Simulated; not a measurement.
For CsCl-type AlPd (structure not from a measured cell), PBE-D3(BJ) (plane waves, PAW) gives:

| Item | Result |
|---|---|
| lattice constant a | 3.037 Å |
| cohesive energy | 4.96 eV/atom |

Problem. What does r²SCAN+rVV10 (PAW) give for the same quantities?

Solution. 
- lattice constant a: 3.044 Å (rises by 0.2 %)
- cohesive energy: 4.97 eV/atom (hardly moves)

Changes are worked out from the printed values.

Unless a cell is named, each level is at its own relaxed cell (PBE-D3(BJ) 14.01, r²SCAN+rVV10 14.10 Å³/atom).

The crystal itself was run without spin with r²SCAN+rVV10; a magnetic state was not tried in these runs.

Caveats: the relaxation could not lower the start's symmetry, so the cell can be a saddle point above a distorted one (PBE-D3(BJ), r²SCAN+rVV10). The program's density-functional and Hartree–Fock values are scalar-relativistic unless marked +SOC, with PAW data made under PBE.
